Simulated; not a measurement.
zinc-blende GaP: the defect O interstitial

Calculation: PBE, PAW (plane waves to 420 eV). A supercell of 64 sites (2×2×2 repeats of a cell of 8 atoms) was used; the energies come from a 2×2×2 shifted sampling of its zone. Site at the start: void with 4P nearest. Charged cells carry a point-charge image correction with potential alignment at far atoms. Dielectric constants: PBE linear response of the host. Host gap at this level: 1.57 eV. Finite-size and sampling errors can reach tenths of an eV here. PBE underestimates the host's gap, which shifts levels and can delocalise carriers. Spin–orbit coupling is left out. Each state is the lowest found from its start.

Formation energies E_f are given with the Fermi level at the valence-band maximum. Chemical conditions: Ga-rich (Δμ(O) = -3.04 eV, bounded by beta Ga2O3; only phases computed here count, gases as isolated molecules at 0 K); P-rich (Δμ(O) = -2.69 eV, bounded by P2O5 (Pnma); only phases computed here count, gases as isolated molecules at 0 K). Reference phases: O: O2 molecule in a box.

The name describes the start; the neighbours show where the atoms ended.

Charges with a result: +1, 0, −1, −2. Others weren't obtained, and one of them could lie lower, also by skipping a charge.

```json
[
 {"charge": "+1*", "moment (μB)": "0.9", "largest move off a lattice site (Å)": "0.32", "neighbours of the last O atom of the defect at the end (Å)": "Ga 2.06, Ga 2.07, Ga 2.07, Ga 2.07", "image correction with alignment (eV)": "–", "E_f, Ga-rich (eV)": "–", "E_f, P-rich (eV)": "–", "above the lowest spin state (eV)": "0.00"},
 {"charge": "0*", "moment (μB)": "fractional", "largest move off a lattice site (Å)": "0.32", "neighbours of the last O atom of the defect at the end (Å)": "Ga 2.07, Ga 2.07, Ga 2.07, Ga 2.07", "image correction with alignment (eV)": "–", "E_f, Ga-rich (eV)": "–", "E_f, P-rich (eV)": "–", "above the lowest spin state (eV)": "0.00"},
 {"charge": "0*", "moment (μB)": "not spin-polarised", "largest move off a lattice site (Å)": "0.32", "neighbours of the last O atom of the defect at the end (Å)": "Ga 2.06, Ga 2.06, Ga 2.09, Ga 2.09", "image correction with alignment (eV)": "–", "E_f, Ga-rich (eV)": "–", "E_f, P-rich (eV)": "–", "above the lowest spin state (eV)": "0.01"},
 {"charge": "−1*", "moment (μB)": "fractional", "largest move off a lattice site (Å)": "0.31", "neighbours of the last O atom of the defect at the end (Å)": "Ga 2.07, Ga 2.07, Ga 2.08, Ga 2.08", "image correction with alignment (eV)": "–", "E_f, Ga-rich (eV)": "–", "E_f, P-rich (eV)": "–", "above the lowest spin state (eV)": "0.00"},
 {"charge": "−2", "moment (μB)": "not spin-polarised", "largest move off a lattice site (Å)": "0.31", "neighbours of the last O atom of the defect at the end (Å)": "Ga 2.07, Ga 2.07, Ga 2.07, Ga 2.08", "image correction with alignment (eV)": "0.36", "E_f, Ga-rich (eV)": "4.87", "E_f, P-rich (eV)": "4.52", "above the lowest spin state (eV)": "0.00"}
]
```

* At this level the carrier isn't localised at the defect: at charge +1 holes occupy the valence band; at charge 0 holes occupy the valence band; at charge −1 holes occupy the valence band. Such a state is shallow or no state of the defect, and this cell gives it no level.

All rows are for O in a void with four Ga neighbours. An O atom that bridges a Ga–P bond is another candidate, above all when neutral, and can lie lower, so these rows don't settle the ground state of the interstitial.

Flagged in the runs: a doubtful potential alignment.
